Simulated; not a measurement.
Cell of (SiC)7/(AlN)7 zinc blende (110) superlattice on SiC -3.0% (AlN held in this type, which need not be the stable form), with its geometry taken from a PBE run:

```xyz
28
Lattice="3.0041 0.0000 0.0000 0.0000 4.2484 0.0000 0.0000 0.0000 22.0661" Properties=species:S:1:pos:R:3 pbc="T T T"
Si     0.0000    -0.0437     0.0269
C      1.5021     0.9970     0.0395
Si     1.5021     2.0381     1.5856
C      0.0000     3.1208     1.5662
Si     0.0000    -0.0832     3.1425
C      1.5021     0.9996     3.1498
Si     1.5021     2.0386     4.7105
C      0.0000     3.1219     4.7105
Si     0.0000    -0.0832     6.2786
C      1.5021     0.9996     6.2713
Si     1.5021     2.0381     7.8355
C      0.0000     3.1208     7.8549
Si     0.0000    -0.0437     9.3942
C      1.5021     0.9970     9.3816
Al     1.5021     2.1401    10.9677
N      0.0000     3.2749    10.9565
Al     0.0000     0.0571    12.5618
N      1.5021     1.1562    12.5798
Al     1.5021     2.1797    14.1584
N      0.0000     3.2810    14.1509
Al     0.0000     0.0557    15.7436
N      1.5021     1.1566    15.7436
Al     1.5021     2.1797    17.3288
N      0.0000     3.2810    17.3363
Al     0.0000     0.0571    18.9254
N      1.5021     1.1562    18.9074
Al     1.5021     2.1401    20.5194
N      0.0000     3.2749    20.5307
```

All values below come from HSE06 (plane waves to 420 eV, PAW). Scalar-relativistic, without spin–orbit coupling. Its k-point mesh 6×4×1, Fermi–Dirac width 0.01 eV. HSE06 ran on meshes of its own (6×4×1); its edges and gaps are taken over the mesh and over extra points off it, mostly where PBE has its edges.

Q: Give the plane-averaged electrostatic potential energy of an electron along the normal (the smooth PAW potential), about its mean over the cell.

A: (z (Å), V (eV)): (0.000, -6.06); (0.294, -3.65); (0.441, -0.92); (0.736, 3.45); (1.030, 1.62); (1.177, -1.09); (1.471, -5.57); (1.765, -4.66); (1.912, -2.28); (2.207, 2.79); (2.501, 2.97); (2.648, 0.76); (2.942, -4.50); (3.236, -5.70); (3.383, -4.00); (3.678, 1.41); (3.972, 3.73); (4.119, 2.36); (4.413, -2.97); (4.707, -5.97); (4.855, -5.19); (5.149, -0.30); (5.443, 3.71); (5.737, 1.51); (5.884, -1.25); (6.179, -5.66); (6.473, -4.59); (6.620, -2.15); (6.914, 2.90); (7.208, 2.86); (7.355, 0.62); (7.650, -4.57); (7.944, -5.62); (8.091, -3.86); (8.385, 1.52); (8.679, 3.49); (8.826, 1.86); (9.121, -3.54); (9.415, -6.07); (9.562, -5.02); (9.856, 0.03); (10.150, 3.69); (10.298, 3.56); (10.592, 0.97); (10.886, -1.09); (11.033, -1.12); (11.327, 0.83); (11.621, 3.42); (11.769, 3.83); (12.063, 2.21); (12.357, -0.53); (12.504, -1.28); (12.798, -0.53); (13.093, 2.29); (13.240, 3.49); (13.534, 3.21); (13.828, 0.41); (13.975, -0.76); (14.269, -1.07); (14.564, 1.24); (14.711, 2.66); (15.005, 3.72); (15.299, 1.53); (15.446, 0.10); (15.740, -1.37); (16.035, 0.04); (16.182, 1.47); (16.476, 3.70); (16.770, 2.71); (17.064, -0.08); (17.212, -1.04); (17.506, -0.79); (17.800, 1.82); (17.947, 3.17); (18.241, 3.53); (18.536, 0.85); (18.683, -0.48); (18.977, -1.30); (19.271, 0.69); (19.418, 2.15); (19.712, 3.83); (20.007, 2.32); (20.154, 0.89); (20.448, -1.11); (20.742, -0.38); (20.889, 0.91); (21.183, 3.52); (21.478, 2.52); (21.625, 0.15); (21.919, -4.95)
